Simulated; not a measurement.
# KMgF3: strain along the normal

KMgF3 (cubic perovskite, Pm-3m, 13.327 Å³/atom at rest) under an equal strain ε in the (111) plane with the normal axis free, as in a coherent film. PBE in a plane-wave DFT program (PAW, default set), 420 eV, 8×8×8 Γ-centred mesh, Fermi-Dirac smearing 0.05 eV; ions are relaxed within the symmetry of each cell.

Here s stands for strain and y for normal strain.

```
strain (%)  normal strain (%)
----------  -----------------
-1.00                    0.61
-0.50                    0.30
0.00                     0.00
0.50                    -0.28
1.00                    -0.57
2.50                        ?
```

Using a straight line, estimate the missing y at s = 2.50 from the other rows, showing the fit.

Means: s 0, y 0.012. About the means, the sum of products is -1.4700 and the sum of squares of s is 2.5000; the slope is their ratio. Least squares gives y = 0.012 - 0.5880·s. Residuals (row less fit): 0.010, -0.006, -0.012, 0.002, 0.006; standard error 0.010 (degrees of freedom: 3). The slope, -0.59 ± 0.01, is the elastic response of the normal axis. At the withheld row, y = 0.012 - 0.5880 × 2.5 = -1.458%. The calculation gives -1.40%, 0.058% above the prediction (2.9 % of the range of y in the table). The row lies outside the fitted rows, so this is an extrapolation. From the scatter of the fitted rows alone, a prediction at this place has a standard error of 0.020%, so the miss is 2.9 times that.

One order more, fitted to all 11 runs of the series, follows each within 0.01, so the miss is the next term of a smooth law. The primitive cell can neither tilt nor turn polar against its symmetry, as such crystals can under strain. Rows are the converged runs of the series near zero and its far end; series whose fitted rows scatter by over a few per cent of the range, as at a crossing or softening among them, aren't shown in this form. Most that stay on the fit to the last digits aren't either.
